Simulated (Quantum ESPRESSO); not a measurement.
Input and output of a self-consistent single point for IrW (Pmma, 4 atoms in the cell) (Quantum ESPRESSO).

Level of theory: rVV10, GBRV 1.5 ultrasoft (PBE) pseudopotentials (plane waves; Quantum ESPRESSO 7.5).

```
CELL_PARAMETERS angstrom
      4.45200     0.00000     0.00000
      0.00000     2.76000     0.00000
      0.00000     0.00000     4.81100
ATOMIC_POSITIONS crystal
  Ir 0.25000 0.50000 0.66700
  Ir 0.75000 0.50000 0.33300
  W  0.25000 0.00000 0.16700
  W  0.75000 0.00000 0.83300
```

Reference input (self-consistent single point, DFT, LDA (PZ), plane waves, GBRV 1.5 ultrasoft (LDA) pseudopotentials): ecutwfc = 40 Ry; ecutrho = 320 Ry; occupations = smearing; smearing = marzari-vanderbilt; degauss = 0.0147 Ry; potentials = {Ir: ir_lda_v1.2.uspp.F.UPF, W: w_lda_v1.2.uspp.F.UPF}; K_POINTS = automatic 5 8 5 0 0 0; conv_thr = 1e-11 Ry. This run's input differs from it in these lines:

```diff
@@ -20,2 +20,3 @@
     degauss = 0.0147
+    input_dft = 'rvv10'
 /
@@ -25,4 +26,4 @@
 ATOMIC_SPECIES
-Ir   192.2170  ir_lda_v1.2.uspp.F.UPF
-W    183.8400  w_lda_v1.2.uspp.F.UPF
+Ir   192.2170  ir_pbe_v1.2.uspp.F.UPF
+W    183.8400  w_pbe_v1.2.uspp.F.UPF
 ATOMIC_POSITIONS {crystal}
```

Log, with long lists cut:

```
     Self-consistent Calculation

     iteration #  1     ecut=    40.00 Ry     beta= 0.70

     negative rho (up, down):  7.034E-01 0.000E+00

     total energy              =    -679.62956399 Ry
     estimated scf accuracy    <       4.48560823 Ry

     iteration #  2     ecut=    40.00 Ry     beta= 0.70

     negative rho (up, down):  7.579E-01 0.000E+00

     total energy              =    -679.94250766 Ry
     estimated scf accuracy    <      22.94153392 Ry

     iteration #  3     ecut=    40.00 Ry     beta= 0.70

     negative rho (up, down):  7.687E-01 0.000E+00

     total energy              =    -682.28025638 Ry
     estimated scf accuracy    <       0.50378497 Ry

   [... 11 blocks of this kind left out ...]

     iteration # 15     ecut=    40.00 Ry     beta= 0.70

     negative rho (up, down):  7.685E-01 0.000E+00

     total energy              =    -682.41974331 Ry
     estimated scf accuracy    <          1.1E-11 Ry

     iteration # 16     ecut=    40.00 Ry     beta= 0.70

     negative rho (up, down):  7.685E-01 0.000E+00
     End of self-consistent calculation

     the Fermi energy is    23.9421 ev

!    total energy              =    -682.41974331 Ry
     estimated scf accuracy    <          5.6E-13 Ry
     smearing contrib. (-TS)   =       0.00098087 Ry
     internal energy E=F+TS    =    -682.42072418 Ry

     convergence has been achieved in  16 iterations

     negative rho (up, down):  7.685E-01 0.000E+00

     Forces acting on atoms (cartesian axes, Ry/au):

     atom    1 type  1   force =     0.00000000    0.00000000    0.03476484
     atom    2 type  1   force =     0.00000000    0.00000000   -0.03476484
     atom    3 type  2   force =     0.00000000    0.00000000    0.01620930
     atom    4 type  2   force =     0.00000000    0.00000000   -0.01620930

     Total force =     0.054246     Total SCF correction =     0.000002

     negative rho (up, down):  7.685E-01 0.000E+00
          total   stress  (Ry/bohr**3)                   (kbar)     P=      134.71
   0.00087370   0.00000000   0.00000000          128.53        0.00        0.00
   0.00000000   0.00092281   0.00000000            0.00      135.75        0.00
   0.00000000   0.00000000   0.00095069            0.00        0.00      139.85

   JOB DONE.
```

The run converged in 16 iterations. Against the reference run the pressure goes from -9.80 to 13.47 GPa and the largest force goes from 0.907 to 0.894 eV/Å.

The starting cell comes from a database of published, mostly measured structures (it also holds non-ambient and calculated ones), without a prior relaxation at this level. Spin polarisation is off. With a pressure of about 13 GPa the cell is away from its equilibrium volume at this level.

Cost on one core of a shared machine: roughly 2 min.
